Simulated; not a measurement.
Consider a periodic stack without vacuum, C49 TiSi2 (0 1 0) on germanium (0 0 1), P on 2 of 4 substrate sites at each interface (film strained to the substrate, started from cuts of the bulks and a machine-learned relaxation; slabs Ge44P4 and Ti20Si40, which can lie off the formulas): substrate slab Ge44P4, film Ti20Si40, surface cells [[2, 0], [2, 2]] and [[-1, 2], [-2, -1]], film strained by +1.8 and +2.7 %, outermost planes Ge/Ge and Si/Si as cut, which need not be the usual terminations and can put a slab off its formula. Its start:

```yaml
crystal:
  lattice:
    - [8.14587, 0.00000, 0.00826]
    - [0.00000, 8.14587, 0.00180]
    - [2.74798, 0.00715, 30.69490]
  atoms:
    - { symbol: Ge, position: [0.00358, 0.02010, 0.07036] }
    - { symbol: Ge, position: [0.46175, 0.98908, 0.06804] }
    - { symbol: Ge, position: [0.98839, 0.49575, 0.06145] }
    - { symbol: Ge, position: [0.51025, 0.49057, 0.07236] }
    - { symbol: P, position: [0.73120, 0.54845, 0.01469] }
    - { symbol: Ge, position: [0.27271, 0.43330, 0.02918] }
    - { symbol: Ge, position: [0.74727, 0.03236, 0.03297] }
    - { symbol: P, position: [0.21529, 0.05119, 0.00823] }
    - { symbol: Ge, position: [0.70904, 0.24873, 0.16382] }
    - { symbol: Ge, position: [0.20835, 0.25332, 0.16426] }
    - { symbol: Ge, position: [0.72485, 0.75184, 0.16030] }
    - { symbol: Ge, position: [0.20804, 0.74812, 0.16097] }
    - { symbol: Ge, position: [0.97557, 0.26682, 0.11718] }
    - { symbol: Ge, position: [0.47464, 0.23669, 0.11756] }
    - { symbol: Ge, position: [0.98717, 0.75009, 0.10954] }
    - { symbol: Ge, position: [0.48117, 0.74551, 0.11709] }
    - { symbol: Ge, position: [0.92263, 0.99915, 0.25761] }
    - { symbol: Ge, position: [0.42158, 0.99721, 0.25598] }
    - { symbol: Ge, position: [0.91839, 0.49998, 0.25726] }
    - { symbol: Ge, position: [0.42370, 0.50131, 0.25616] }
    - { symbol: Ge, position: [0.68954, 0.50463, 0.20851] }
    - { symbol: Ge, position: [0.18597, 0.50442, 0.21044] }
    - { symbol: Ge, position: [0.69141, 0.99575, 0.20967] }
    - { symbol: Ge, position: [0.18622, 0.99715, 0.20904] }
    - { symbol: Ge, position: [0.63522, 0.24598, 0.35219] }
    - { symbol: Ge, position: [0.14101, 0.24637, 0.34986] }
    - { symbol: Ge, position: [0.63807, 0.73701, 0.35135] }
    - { symbol: Ge, position: [0.13997, 0.73887, 0.35184] }
    - { symbol: Ge, position: [0.90094, 0.24988, 0.30461] }
    - { symbol: Ge, position: [0.40743, 0.24919, 0.30281] }
    - { symbol: Ge, position: [0.90557, 0.74839, 0.30486] }
    - { symbol: Ge, position: [0.40452, 0.74840, 0.30408] }
    - { symbol: Ge, position: [0.85641, 0.99326, 0.44145] }
    - { symbol: Ge, position: [0.35396, 0.97482, 0.44469] }
    - { symbol: Ge, position: [0.86039, 0.48767, 0.44794] }
    - { symbol: Ge, position: [0.35683, 0.48231, 0.44702] }
    - { symbol: Ge, position: [0.62652, 0.49155, 0.40079] }
    - { symbol: Ge, position: [0.12427, 0.48799, 0.39963] }
    - { symbol: Ge, position: [0.61702, 0.98863, 0.39689] }
    - { symbol: Ge, position: [0.12622, 0.99404, 0.39632] }
    - { symbol: P, position: [0.50630, 0.27472, 0.55327] }
    - { symbol: Ge, position: [0.07390, 0.16561, 0.53243] }
    - { symbol: Ge, position: [0.55484, 0.76770, 0.53191] }
    - { symbol: P, position: [0.99180, 0.78124, 0.55440] }
    - { symbol: Ge, position: [0.82538, 0.22787, 0.49350] }
    - { symbol: Ge, position: [0.34447, 0.22469, 0.49162] }
    - { symbol: Ge, position: [0.83395, 0.74980, 0.49085] }
    - { symbol: Ge, position: [0.29506, 0.72874, 0.49487] }
    - { symbol: Ti, position: [0.12494, 0.86360, 0.95104] }
    - { symbol: Ti, position: [0.58486, 0.67633, 0.95155] }
    - { symbol: Ti, position: [0.95389, 0.48973, 0.95227] }
    - { symbol: Ti, position: [0.36009, 0.26301, 0.95665] }
    - { symbol: Ti, position: [0.74474, 0.06303, 0.95011] }
    - { symbol: Ti, position: [0.50637, 0.98353, 0.82438] }
    - { symbol: Ti, position: [0.90859, 0.78522, 0.82282] }
    - { symbol: Ti, position: [0.30977, 0.57937, 0.82534] }
    - { symbol: Ti, position: [0.70610, 0.38301, 0.82488] }
    - { symbol: Ti, position: [0.10678, 0.18681, 0.82540] }
    - { symbol: Si, position: [0.21371, 0.88401, 0.80813] }
    - { symbol: Si, position: [0.61307, 0.68391, 0.80788] }
    - { symbol: Si, position: [0.01186, 0.48389, 0.80793] }
    - { symbol: Si, position: [0.41201, 0.28141, 0.80833] }
    - { symbol: Si, position: [0.81380, 0.08529, 0.80737] }
    - { symbol: Si, position: [0.43974, 0.95281, 0.95834] }
    - { symbol: Si, position: [0.84125, 0.79030, 0.98650] }
    - { symbol: Si, position: [0.26901, 0.58486, 0.96040] }
    - { symbol: Si, position: [0.65597, 0.36255, 0.95974] }
    - { symbol: Si, position: [0.04317, 0.18461, 0.95840] }
    - { symbol: Si, position: [0.27346, 0.07321, 0.89090] }
    - { symbol: Si, position: [0.68180, 0.87316, 0.88586] }
    - { symbol: Si, position: [0.07966, 0.66963, 0.88570] }
    - { symbol: Si, position: [0.47837, 0.47582, 0.89270] }
    - { symbol: Si, position: [0.87114, 0.27717, 0.88985] }
    - { symbol: Si, position: [0.37739, 0.78332, 0.88988] }
    - { symbol: Si, position: [0.78380, 0.58147, 0.88671] }
    - { symbol: Si, position: [0.18644, 0.37751, 0.89275] }
    - { symbol: Si, position: [0.57291, 0.18176, 0.88800] }
    - { symbol: Si, position: [0.97354, 0.98521, 0.88786] }
    - { symbol: Ti, position: [0.33727, 0.08659, 0.73870] }
    - { symbol: Ti, position: [0.73834, 0.88823, 0.73924] }
    - { symbol: Ti, position: [0.13315, 0.68267, 0.74026] }
    - { symbol: Ti, position: [0.53278, 0.48205, 0.74180] }
    - { symbol: Ti, position: [0.93923, 0.28093, 0.73885] }
    - { symbol: Ti, position: [0.47777, 0.78719, 0.61581] }
    - { symbol: Ti, position: [0.86054, 0.59636, 0.61288] }
    - { symbol: Ti, position: [0.31346, 0.40686, 0.61297] }
    - { symbol: Ti, position: [0.69387, 0.21556, 0.61187] }
    - { symbol: Ti, position: [0.08266, 0.99759, 0.60735] }
    - { symbol: Si, position: [0.38820, 0.08883, 0.60721] }
    - { symbol: Si, position: [0.77102, 0.91135, 0.59466] }
    - { symbol: Si, position: [0.17814, 0.68834, 0.60649] }
    - { symbol: Si, position: [0.59820, 0.51809, 0.57836] }
    - { symbol: Si, position: [0.00736, 0.31750, 0.60022] }
    - { symbol: Si, position: [0.43047, 0.78567, 0.75654] }
    - { symbol: Si, position: [0.82853, 0.58291, 0.75606] }
    - { symbol: Si, position: [0.22878, 0.38322, 0.75683] }
    - { symbol: Si, position: [0.63127, 0.18471, 0.75617] }
    - { symbol: Si, position: [0.03320, 0.98464, 0.75610] }
    - { symbol: Si, position: [0.25017, 0.89137, 0.67595] }
    - { symbol: Si, position: [0.65616, 0.69046, 0.67809] }
    - { symbol: Si, position: [0.05929, 0.49315, 0.67398] }
    - { symbol: Si, position: [0.46432, 0.28913, 0.67576] }
    - { symbol: Si, position: [0.86434, 0.08633, 0.67290] }
    - { symbol: Si, position: [0.56689, 0.99909, 0.67355] }
    - { symbol: Si, position: [0.96134, 0.79575, 0.67332] }
    - { symbol: Si, position: [0.36202, 0.59641, 0.67925] }
    - { symbol: Si, position: [0.76049, 0.39695, 0.67828] }
    - { symbol: Si, position: [0.16349, 0.20023, 0.67178] }
```

The start was prepared with a machine-learned potential, and the result is one local minimum, with the in-plane cell held and forces under 0.04 eV/Å; the film can end far from its bulk form.

These are PBE (plane waves to 420 eV, PAW) values and carry that method's errors. Scalar-relativistic, without spin–orbit coupling; the runs are not spin-polarised; PBE gaps are too small against experiment. Its k-point mesh 3×3×1, Fermi–Dirac width 0.05 eV.

Q: Predict the relaxed interface.

A: 
| Quantity | Value |
|---|---|
| interface area | 66.4 Å² |
| period | 30.85 Å |
| heights between the nearest atoms of the two slabs at the two interfaces | 0.80 and 0.78 Å |
| Ge–Si contacts across the interfaces within 1.22 times the sum of covalent radii | 8, mean 2.58 Å |
| Ge–Ti contacts across the interfaces within 1.22 times the sum of covalent radii | 8, mean 2.97 Å |
| P–Si contacts across the interfaces within 1.22 times the sum of covalent radii | 8, mean 2.28 Å |
| P–Ti contacts across the interfaces within 1.22 times the sum of covalent radii | 8, mean 2.63 Å |
